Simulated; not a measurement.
Seebeck coefficient (μV/K, mean over directions) of n-type HfS₂ (P-3m1) against carrier density, PBEsol+D3BJ, rigid bands. Computed gap 0.45 eV, far below the measured one; densities at which minority carriers matter at this gap, or further valleys turn the trend, are left out. Conductivity mass 0.52 mₑ (harmonic mean over directions), N_c = 5.2e19 cm⁻³ at 300 K.

| electron density | 300 K |
|---|---|
| 1e17 cm⁻³ | -751 |
| 1e18 cm⁻³ | -552 |
| 3e18 cm⁻³ | (withheld) |
| 1e19 cm⁻³ | -356 |
| 3e19 cm⁻³ | -265 |
| 1e20 cm⁻³ | -173 |
| 3e20 cm⁻³ | (withheld) |
| 1e21 cm⁻³ | -61 |

**Question.** Some entries are withheld; supply them.

**Answer.** 
- 3e18 cm⁻³, 300 K: -458
- 3e20 cm⁻³, 300 K: -107

Rigid bands with a gap fixed in temperature, one relaxation time for all states, no polarons or phonon drag, and whether or not such doping can be reached. Spin-orbit coupling is left out. Geometry: cell and atoms relaxed with PBEsol+D3(BJ).

HfS₂ (P-3m1) is the known layered 1T phase, of the CdI₂ type.
